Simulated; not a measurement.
Take KMgF3 in the cubic perovskite structure (space group Pm-3m, No. 221; a = 4.0541 Å) as the base. Axes: x, y, z lie along the cube axes.

Perturbation: uniaxial strain ε_zz = −2.40 %, all other strain components held at zero, atoms relaxed at fixed cell.

All numbers come from Kohn–Sham DFT with the PBE functional, run with PAW and 420 eV plane waves, no spin-orbit coupling.

Problem. Give the band edges at the high-symmetry points of the new zone, measured from its valence-band maximum.

Solution. 
```
point  valence edge (eV)  conduction edge (eV)
-----  -----------------  --------------------
Γ                  -0.32                  7.13
X                  -0.51                  9.92
M                  -0.04                 10.75
Z                  -0.51                 10.03
R                  -0.02                 10.77
A                   0.00                 10.35
```

The gap is 7.13 eV, indirect, A → Γ.

No phonon test of stability was made. k-point labels follow each cell's own Brillouin zone.
